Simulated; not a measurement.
Pressure series in PbI2

The parent structure is PbI2 in the CdI2 type structure (space group P-3m1, No. 164; a = 4.559 Å, c = 6.973 Å).

Cell and atoms are relaxed at each pressure.

Calculations: Kohn–Sham DFT with the PBE-D3(BJ) functional, run with PAW and 420 eV plane waves, scalar-relativistic without spin-orbit coupling.

Computed cases, in order: 0 GPa (base); pressure 0.9 GPa; pressure 2.1 GPa; pressure 4.5 GPa; pressure 9 GPa; pressure 15 GPa; pressure 22.5 GPa; pressure 30 GPa.

Between which two neighbouring cases does the band gap open or close?

Between pressure 9 GPa (0.81 eV) and pressure 15 GPa (zero). The whole series: 0 GPa (base): 2.18 eV; pressure 0.9 GPa: 2.08 eV; pressure 2.1 GPa: 1.98 eV; pressure 4.5 GPa: 1.86 eV; pressure 9 GPa: 0.81 eV; pressure 15 GPa: zero; pressure 22.5 GPa: zero; pressure 30 GPa: zero.

The mesh was chosen for an insulator and is coarse for the gapless case. From pressure 22.5 GPa on, the axis ratios lie over 15 % from the base's, so the cell there is far from its starting form. With I and Pb present, leaving out spin-orbit coupling can change the band edges. Load acts through the strain it causes; cell and atoms are relaxed under it. Stability against distortions was not tested. No other phases were tried under pressure. The final runs are not spin-polarised. A zero or small gap of PbI2 under pressure 15 GPa can be the functional's error rather than a property of the material.
